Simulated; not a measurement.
A structure of Cd(S,Se) alloy cell Cd2SSe (wurtzite start) off equilibrium:

```xyz
32
Lattice="8.6001 0.0004 0.0000 -4.2997 7.4481 0.0000 0.0000 0.0000 14.0293" Properties=species:S:1:pos:R:3 pbc="T T T"
Cd    -0.0726     2.5248    -0.0534
Cd    -0.0726     2.5248     6.9612
Cd    -2.0755     6.1640     0.0678
Cd    -2.0755     6.1640     7.0824
Cd     4.3744     2.4401     0.0678
Cd     4.3744     2.4401     7.0824
Cd     2.0776     6.2490    -0.0534
Cd     2.0776     6.2490     6.9612
Cd     2.2228     1.1995     3.4539
Cd     2.2228     1.1995    10.4686
Cd    -0.0740     5.0084     3.5751
Cd    -0.0740     5.0084    10.5897
Cd     6.3759     1.2846     3.5751
Cd     6.3759     1.2846    10.5897
Cd     4.3730     4.9237     3.4539
Cd     4.3730     4.9237    10.4686
Se    -0.0039     2.4851     2.6300
Se    -0.0039     2.4851     9.6447
S     -2.1483     6.2060     2.6307
S     -2.1483     6.2060     9.6453
S      4.3016     2.4822     2.6307
S      4.3016     2.4822     9.6453
Se     2.1463     6.2094     2.6300
Se     2.1463     6.2094     9.6447
Se     2.1541     1.2392     6.1373
Se     2.1541     1.2392    13.1520
S     -0.0012     4.9664     6.1380
S     -0.0012     4.9664    13.1526
S      6.4487     1.2425     6.1380
S      6.4487     1.2425    13.1526
Se     4.3043     4.9634     6.1373
Se     4.3043     4.9634    13.1520
```

Level of theory: PBE (plane waves to 420 eV, PAW). No spin–orbit coupling. Its k-point mesh 4×4×2, Fermi–Dirac width 0.01 eV.

**Question.** What forces act on the atoms (eV/Å, in the order given), and what is the pressure?

**Answer.** 
```tsv
atom	Fx	Fy	Fz
Cd1	0.096	-0.055	0.017
Cd2	0.096	-0.055	0.017
Cd3	-0.094	0.054	-0.126
Cd4	-0.094	0.054	-0.126
Cd5	-0.094	0.054	-0.126
Cd6	-0.094	0.054	-0.126
Cd7	0.096	-0.055	0.017
Cd8	0.096	-0.055	0.017
Cd9	-0.096	0.055	0.017
Cd10	-0.096	0.055	0.017
Cd11	0.094	-0.054	-0.126
Cd12	0.094	-0.054	-0.126
Cd13	0.094	-0.054	-0.126
Cd14	0.094	-0.054	-0.126
Cd15	-0.096	0.055	0.017
Cd16	-0.096	0.055	0.017
Se17	-0.063	0.036	0.058
Se18	-0.063	0.036	0.058
S19	0.068	-0.039	0.051
S20	0.068	-0.039	0.051
S21	0.068	-0.039	0.051
S22	0.068	-0.039	0.051
Se23	-0.063	0.036	0.058
Se24	-0.063	0.036	0.058
Se25	0.063	-0.036	0.058
Se26	0.063	-0.036	0.058
S27	-0.068	0.039	0.051
S28	-0.068	0.039	0.051
S29	-0.068	0.039	0.051
S30	-0.068	0.039	0.051
Se31	0.063	-0.036	0.058
Se32	0.063	-0.036	0.058
```

Pressure: -0.43 GPa.
